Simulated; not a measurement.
# A computed series for hypothetical R3c PbZrO3: pressure series

Base system: PbZrO$_{3}$ (space group R3c, No. 161; a = 5.843 Å, c = 14.428 Å (hexagonal axes); a hypothetical phase, not in the database extracts checked).

Cell and atoms are relaxed at each pressure.

The values are results of PBEsol/PAW, spin-orbit coupling left out, not measurements.

Notes on the quantities. enthalpy: H = E + PV relative to the base's energy.

```csv
case,lattice parameter a,band gap,enthalpy
base,5.843 Å,2.95 eV,–
pressure −2 GPa,5.873 Å,3.00 eV,-0.18 eV/atom
pressure −1 GPa,5.857 Å,2.97 eV,-0.09 eV/atom
pressure 0.3 GPa,5.839 Å,2.95 eV,+0.03 eV/atom
pressure 0.7 GPa,5.834 Å,2.94 eV,+0.06 eV/atom
pressure 1.5 GPa,5.825 Å,2.93 eV,+0.13 eV/atom
pressure 3 GPa,5.810 Å,2.90 eV,+0.26 eV/atom
pressure 5 GPa,5.791 Å,2.88 eV,+0.43 eV/atom
pressure 7.5 GPa,5.772 Å,2.84 eV,+0.65 eV/atom
pressure 10 GPa,5.754 Å,2.81 eV,+0.85 eV/atom
```

Spin-orbit coupling, missing from the scalar runs, can matter with Pb. Load acts through the strain it causes; cell and atoms are relaxed under it. Stability against distortions was not tested. No other phases were tried under pressure.
